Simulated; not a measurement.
(Ga,In)As: Ga$_{10}$In$_{17}$As$_{27}$

A 54-atom cell of (Ga,In)As started in the zinc blende structure, site fractions Ga 0.370, In 0.630, short-range order -0.06 among the nearest mixed sites of the first mixed sublattice (0 is random, a negative value favours unlike neighbours), space group P1 at the end.

The mixing enthalpy is taken against the end members in the zinc blende type, relaxed in the same cell and mesh.

The numbers are results of PBE (plane waves to 420 eV, PAW), not measurements. Scalar-relativistic, without spin–orbit coupling; PBE gaps are too small against experiment. Its k-point mesh 2×2×2 shifted by 0.5, 0.5, 0.5, Fermi–Dirac width 0.01 eV.

| Quantity | Result |
|---|---|
| volume per atom | 27.32 Å³ |
| As–In bonds (within 1.22 times the sum of covalent radii) | 2.660 Å on average, from 2.620 to 2.710 (68) |
| As–Ga bonds (within 1.22 times the sum of covalent radii) | 2.525 Å on average, from 2.483 to 2.599 (40) |
| mixing enthalpy per site of the mixed sublattice | 34 meV |
| departure of the mean lattice parameter from Vegard's line | under 0.15 %, inside the noise of the relaxations |
| PBE gap over the mesh and listed points off it | closed or nearly so |

```
CELL_PARAMETERS angstrom
     -0.02540     9.02552     9.02094
      9.02336    -0.02480     9.02034
      9.02277     9.02432    -0.02420
ATOMIC_POSITIONS crystal
  In 0.99573 0.00407 0.00193
  Ga 0.99811 0.00425 0.33337
  In 0.99568 0.00234 0.66437
  Ga 0.99559 0.33038 0.00685
  Ga 0.99973 0.33129 0.33038
  In 0.99790 0.33577 0.66620
  In 0.99758 0.66420 0.00240
  In 0.00169 0.66433 0.33578
  In 0.99784 0.66812 0.66488
  In 0.33260 0.00021 0.00179
  In 0.33145 0.00171 0.33118
  In 0.33758 0.00011 0.66427
  In 0.33269 0.33163 0.00421
  Ga 0.33534 0.33538 0.33080
  In 0.33466 0.33352 0.66253
  In 0.33739 0.66269 0.00156
  Ga 0.33265 0.66471 0.33346
  In 0.33570 0.66717 0.66418
  Ga 0.66699 0.00216 0.99702
  In 0.66694 0.00357 0.33281
  Ga 0.66847 0.99958 0.66477
  Ga 0.66671 0.33285 0.00188
  Ga 0.66936 0.33040 0.33161
  In 0.66904 0.33145 0.66643
  In 0.66688 0.66423 0.00021
  In 0.66674 0.66462 0.33319
  Ga 0.66653 0.66677 0.66878
  As 0.07555 0.09063 0.09198
  As 0.07601 0.09133 0.40881
  As 0.08398 0.08326 0.74949
  As 0.07558 0.40861 0.09086
  As 0.09150 0.40830 0.40813
  As 0.07904 0.41222 0.76388
  As 0.08375 0.75040 0.08316
  As 0.09091 0.75888 0.40883
  As 0.08367 0.75020 0.75016
  As 0.42928 0.07949 0.07898
  As 0.41285 0.09603 0.41175
  As 0.42920 0.07965 0.74637
  As 0.42525 0.40858 0.09112
  As 0.42075 0.42040 0.40504
  As 0.41671 0.41632 0.75088
  As 0.41289 0.74635 0.09559
  As 0.41268 0.74626 0.41183
  As 0.42875 0.74626 0.74648
  As 0.74168 0.09164 0.07503
  As 0.75412 0.08668 0.42095
  As 0.74179 0.07579 0.75726
  As 0.75347 0.40468 0.08786
  As 0.75794 0.40880 0.40894
  As 0.74172 0.42500 0.75864
  As 0.74539 0.76283 0.07937
  As 0.74598 0.74602 0.42896
  As 0.74198 0.75791 0.74281
```
